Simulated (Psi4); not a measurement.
Psi4 1.11, B3LYP/def2-svp, scf_type pk: C[SiH2]C[C@@H](C)F, 17 atoms. The geometry is a generated start, not checked to be a minimum at this level.

| Property | Result |
|---|---|
| task | energy |
| method | b3lyp |
| basis | def2-svp |
| memory | 7 GB |
| e_convergence | 1e-08 |
| d_convergence | 1e-07 |
| guess | auto, which took SAD (default) |
| diis_max_vecs | 10 (default) |
| scf_initial_accelerator | adiis (default) |
| dft_radial_points | 75 (default) |
| dft_spherical_points | 302 (default) |
| basis functions | 143 |
| grid points | 361824 |

```xyz
17

C      2.8565     0.0068    -0.5940
Si     1.4355    -0.1280     0.5871
C     -0.2044     0.0061    -0.3125
C     -1.4311    -0.0764     0.5910
C     -2.7104     0.2297    -0.1694
F     -1.5333    -1.3493     1.0682
H      3.8127    -0.0562    -0.0660
H      2.8295    -0.7974    -1.3356
H      2.8327     0.9597    -1.1314
H      1.5253    -1.4168     1.3163
H      1.5211     0.9722     1.5814
H     -0.2108     0.9581    -0.8558
H     -0.2477    -0.7971    -1.0573
H     -1.3479     0.5947     1.4530
H     -2.7046     1.2492    -0.5664
H     -3.5762     0.1163     0.4907
H     -2.8468    -0.4715    -0.9993
```
Charge 0, spin multiplicity 1.

The reference run uses exact four-centre integrals (scf_type = pk). Single runs; times are not shown.

Settings tried, all else as in the reference:
- scf_type = dfdirj+cosx
- scf_type = cd, cholesky_tolerance = 1e-05
- scf_type = dfdirj+cosx, cosx_radial_points_final = 25, cosx_spherical_points_final = 50
- scf_type = cd, cholesky_tolerance = 1e-06
- scf_type = cd, cholesky_tolerance = 0.01
- scf_type = mem_df
- scf_type = dfdirj+cosx, cosx_radial_points_final = 50, cosx_spherical_points_final = 194
- scf_type = dfdirj+link
- scf_type = dfdirj+snlink
- scf_type = cd, cholesky_tolerance = 0.0001 (default)
- scf_type = dfdirj+cosx, cosx_radial_points_final = 75, cosx_spherical_points_final = 302
- scf_type = cd, cholesky_tolerance = 0.001

**Question.** Sort the settings: which keep to the reference within 0.10 meV/atom in energy, and which don't?

**Answer.** Within it: scf_type = cd, cholesky_tolerance = 1e-06. At the edge (between 0.75 and 1.33 times the tolerance): scf_type = cd, cholesky_tolerance = 1e-05. Outside: scf_type = mem_df; scf_type = dfdirj+cosx, cosx_radial_points_final = 50, cosx_spherical_points_final = 194; scf_type = dfdirj+cosx; scf_type = dfdirj+cosx, cosx_radial_points_final = 75, cosx_spherical_points_final = 302; scf_type = dfdirj+link; scf_type = dfdirj+snlink; scf_type = cd, cholesky_tolerance = 0.0001 (default); scf_type = cd, cholesky_tolerance = 0.01; scf_type = dfdirj+cosx, cosx_radial_points_final = 25, cosx_spherical_points_final = 50; scf_type = cd, cholesky_tolerance = 0.001.

```json
[
 {"setting": "scf_type = cd, cholesky_tolerance = 1e-06", "energy against the reference": "−0.0026 meV/atom"},
 {"setting": "scf_type = cd, cholesky_tolerance = 1e-05", "energy against the reference": "−0.11 meV/atom"},
 {"setting": "scf_type = mem_df", "energy against the reference": "−0.17 meV/atom"},
 {"setting": "scf_type = dfdirj+cosx, cosx_radial_points_final = 50, cosx_spherical_points_final = 194", "energy against the reference": "−0.25 meV/atom"},
 {"setting": "scf_type = dfdirj+cosx", "energy against the reference": "−0.25 meV/atom"},
 {"setting": "scf_type = dfdirj+cosx, cosx_radial_points_final = 75, cosx_spherical_points_final = 302", "energy against the reference": "−0.26 meV/atom"},
 {"setting": "scf_type = dfdirj+link", "energy against the reference": "−0.27 meV/atom"},
 {"setting": "scf_type = dfdirj+snlink", "energy against the reference": "−0.27 meV/atom"},
 {"setting": "scf_type = cd, cholesky_tolerance = 0.0001 (default)", "energy against the reference": "−1.5 meV/atom"},
 {"setting": "scf_type = cd, cholesky_tolerance = 0.01", "energy against the reference": "−2.8 meV/atom"},
 {"setting": "scf_type = dfdirj+cosx, cosx_radial_points_final = 25, cosx_spherical_points_final = 50", "energy against the reference": "+2.9 meV/atom"},
 {"setting": "scf_type = cd, cholesky_tolerance = 0.001", "energy against the reference": "−3.9 meV/atom"}
]
```

Total energies are compared; such shifts often cancel in part in energy differences. The DFDIRJ builders fit J, which adds its shift to that of exchange. Psi4 runs the final COSX grid once, on the density of the start grid. Also tried and not ranked: scf_type = direct (same energy as a listed run). The tolerance is a choice made for this comparison.
